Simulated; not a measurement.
# HfN, pressure series

Consider HfN in the rock salt structure (space group Fm-3m, No. 225; a = 4.4681 Å).

Cell and atoms are relaxed at each pressure.

The values are results of LDA (plane waves to 420 eV, PAW, no spin-orbit coupling), not measurements.

Notes on the quantities. enthalpy: H = E + PV relative to the base's energy.

| change | lattice parameter a | enthalpy |
|---|---|---|
| base | 4.468 Å | – |
| pressure −2 GPa | 4.478 Å | -0.14 eV/atom |
| pressure −1 GPa | ? | -0.07 eV/atom |
| pressure 0.9 GPa | 4.464 Å | +0.06 eV/atom |
| pressure 2.1 GPa | 4.458 Å | +0.15 eV/atom |
| pressure 4.5 GPa | 4.447 Å | +0.31 eV/atom |
| pressure 9 GPa | 4.426 Å | +0.62 eV/atom |
| pressure 15 GPa | 4.401 Å | +1.02 eV/atom |
| pressure 22.5 GPa | 4.372 Å | +1.51 eV/atom |
| pressure 30 GPa | 4.346 Å | +2.00 eV/atom |

**Question.** Some entries are withheld; estimate them.

**Answer.** 
- pressure −1 GPa, lattice parameter a: 4.473 Å

Load acts through the strain it causes; cell and atoms are relaxed under it. Stability against distortions was not tested. No other phases were tried under pressure. The final runs are not spin-polarised. An odd electron count without spin: HfN.

The program is an electronic-structure code.
